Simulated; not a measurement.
A computed series for BaBiO3: element substitutions

Start from BaBiO$_{3}$ in the cubic perovskite structure (space group Pm-3m, No. 221; a cell from a computed database, its experimental status unchecked).

BaBiO$_{3}$ has the cubic space group Pm-3m (No. 221), the cubic perovskite structure, Pearson symbol cP5. Cell: a = b = c = 4.355 Å, α = β = γ = 90.00°. Ba on 1b is coordinated by 12 O at 3.079 Å (cuboctahedral). Bi on 1a is coordinated by 6 O at 2.178 Å (octahedral). O on 3d is coordinated by 2 Bi at 2.178 Å and 4 Ba at 3.079 Å (octahedral). (Neighbours: up to the widest gap in distance over summed covalent radii, below 1.35, at either atom; cation-cation and far metal-metal contacts left out.)

Each row replaces one element on all its sites; cell and atoms are relaxed.

Level of theory: DFT with PBEsol, PAW potentials and a 420 eV plane-wave cutoff, spin-orbit coupling left out.

| case | shortest interatomic distance | density |
|---|---|---|
| base | 2.178 Å | 7.93 g/cm³ |
| O → Te | … | … |
| Bi → B | 1.844 Å | 6.49 g/cm³ |
| Ba → Mg | 2.120 Å | 6.13 g/cm³ |

Task: Some entries are withheld; estimate them.

Result: 
- O → Te, shortest interatomic distance: 2.924 Å
- O → Te, density: 6.05 g/cm³

The magnetic state is the one reached from the starting moments; the real material's order can differ, and small cells can't hold many antiferromagnetic ones. Stability against distortions was not tested. As relaxed here, BaBiTe3 is a hypothetical phase, not in the database extracts checked. For MgBiO3 in this form, whether it has been made was not checked. Spin-polarised in the final run: BaBO3; the other runs are not. An odd electron count without spin: BaBiTe3, BaBiO3 and MgBiO3. Many cubic perovskites are stable only at high temperature; tilts and polar distortions were not tested.
